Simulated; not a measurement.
Start from MgI2 in the CdI2 type structure (space group P-3m1, No. 164; layered, stacked along the Cartesian z axis).

```xyz
3
Lattice="4.0597 0.0000 0.0000 -2.0299 3.5158 0.0000 0.0000 0.0000 6.5802" Properties=species:S:1:pos:R:3 pbc="T T T"
Mg     0.0000     0.0000     0.0000
I      0.0000     2.3439     1.6714
I      2.0299     1.1719     4.9088
```

Cartesian axes are those of the cell as printed.

Calculations: PBEsol-D3(BJ) (PAW; 420 eV plane waves; no spin-orbit coupling).

The change: the cell is compressed by 3.00 % along z with no lateral relaxation, atoms relaxed at fixed cell.

**Question.** Predict the stress tensor and what it implies for the stiffness.

**Answer.** Stress of the strained cell less that of the base (GPa, compression positive):
```
   0.41    0.00    0.00
   0.00    0.41    0.00
   0.00    0.00    1.22
```

Then −Δσ_ii/ε with ε = -0.0300 gives secant stiffness values (nonlinear terms included at this strain): C33 ≈ 41 GPa, C13 ≈ 14 GPa and C23 ≈ 14 GPa.

Whether these cells are dynamically stable was not tested.
